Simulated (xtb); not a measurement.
xtb 6.7.1, GFN1-xTB: Ru(acac)3, charge 0, multiplicity 2, 43 atoms. The geometry is a generated start, not checked to be a minimum at this level.

```yaml
method: GFN1-xTB
"--acc": 1 (default)
"--etemp (K)": 300 (default)
detailed input (--input): "none: ANC optimiser, Lindh (1995) Hessian, microcycle=20, maxdispl=1.0, hlow=0.01 (default)"
basis_functions: 136
valence_electrons: 125
```

Charge 0 and multiplicity 2 are set for this test and not shown to be the ground state. GFN-xTB has no spin term: --uhf 1 sets the occupations alone.

The structure is relaxed from this start with --opt LEVEL for the levels crude, sloppy, loose, lax, normal, tight, vtight, extreme, once each. Up to the end of the extreme run atoms move by at most 0.88 Å along an axis.

### Question
What is the loosest level that ends within 5 meV of the extreme run, and how many cycles does it take?

### Answer
normal: 49 cycles against 105, ending 2.6 meV above.

```tsv
level	cycles	energy above the extreme run (meV)	gradient norm (eV/Å)
crude	4	34	0.14
sloppy	5	32	0.11
loose	6	31	0.064
lax	6	31	0.064
normal	49	2.6	0.029
tight	68	0.48	0.0100
vtight	93	0.036	0.0095
extreme	105	—	0.0017
```
